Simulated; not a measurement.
**A computed series for Mg2Ge: element substitutions**

Base system: Mg2Ge in the anti-fluorite structure (space group Fm-3m, No. 225; a = 6.364 Å).

Each row replaces one element on all its sites; cell and atoms are relaxed.

The values are results of plane-wave PAW DFT at the PBEsol level (unnamed code 420 eV), no spin-orbit coupling, not measurements.

| variant | band gap | lattice parameter a |
|---|---|---|
| base | 0.08 eV | 6.364 Å |
| Ge → Pd | zero | … |
| Mg → Be | zero | … |
| Mg → Ca | 0.51 eV | … |

Question: Some entries are withheld; estimate them.

Answer: 
- Ge → Pd, lattice parameter a: 6.249 Å
- Mg → Be, lattice parameter a: 5.332 Å
- Mg → Ca, lattice parameter a: 7.115 Å

Stability against distortions was not tested. As relaxed here, Mg2Pd and Be2Ge are hypothetical phases, not in the database extracts checked. For Ca2Ge in this form, whether it has been made was not checked. All final runs are without spin polarisation. The zero or small gap of Mg2Ge can change with the level of theory.
